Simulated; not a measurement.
Take GaN in the zinc blende structure (space group F-43m, No. 216) as the base.

```
GaN
1.0
    0.00000     2.24904     2.24904
    2.24904     0.00000     2.24904
    2.24904     2.24904     0.00000
N Ga
1 1
Cartesian
  3.37356   3.37356   3.37356
  0.00000   0.00000   0.00000
```

Cartesian axes are those of the cell as printed.

Calculations: DFT with PBEsol, PAW potentials and a 420 eV plane-wave cutoff, no spin-orbit coupling.

For the base:

The smallest direct gap is 1.70 eV and the band gap comes out as 1.70 eV.

One thing is altered: a free-standing slab of 3 layers (6 atoms, 2 a layer) is cut normal to [110], with 15 Å of vacuum and the in-plane cell held at bulk.

### Question
Estimate the effect on the excess energy per area of both faces, smallest direct gap, gap character and band gap.

### Answer
The excess energy per area of both faces (slab less bulk energy over the cell's area: twice a surface energy) is 4.03 J/m²; the smallest direct gap increases by 0.04 eV (1.70 eV → 1.74 eV); the gap character comes out as indirect, Z → Γ; the band gap falls by 0.41 eV, from 1.70 eV to 1.29 eV.

Slab and bulk use different k-meshes, which limits the precision of the excess energy. No phonon test of stability was made. This is not the structure that GaN has at room temperature and ambient pressure. Labels are those of the standard path for the cell's own space group.
